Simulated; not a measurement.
# KF, response to strain

The reference is KF in the rock salt structure (space group Fm-3m, No. 225; a = 5.4207 Å).

Strains are applied to the cell and any free atomic positions relax.

Method: PBE, no SOC.

Notes on the quantities. energy relative to the base: free energy F.

```csv
variant,energy relative to the base,volume per atom,band gap,pressure
base,0 meV/atom,19.91 Å³,5.96 eV,0.0 kbar
isotropic strain −3.00 %,+16 meV/atom,18.17 Å³,6.44 eV,33.0 kbar
isotropic strain −2.50 %,+11 meV/atom,18.45 Å³,6.36 eV,26.4 kbar
isotropic strain −2.00 %,+7.0 meV/atom,18.74 Å³,6.28 eV,20.3 kbar
isotropic strain −1.50 %,___,19.03 Å³,___,___
isotropic strain −0.50 %,+0.4 meV/atom,19.61 Å³,6.04 eV,4.5 kbar
isotropic strain +0.50 %,+0.4 meV/atom,20.21 Å³,5.89 eV,-4.2 kbar
isotropic strain +1.50 %,+3.4 meV/atom,20.82 Å³,5.74 eV,-11.6 kbar
isotropic strain +2.00 %,+6.0 meV/atom,21.13 Å³,5.67 eV,-14.9 kbar
isotropic strain +2.50 %,+9.2 meV/atom,21.44 Å³,5.61 eV,-18.0 kbar
```

Task: Fill in the withheld entries from the trend.

Result: 
- isotropic strain −1.50 %, energy relative to the base: +3.9 meV/atom
- isotropic strain −1.50 %, band gap: 6.19 eV
- isotropic strain −1.50 %, pressure: 14.7 kbar

No phonon test of stability was made.
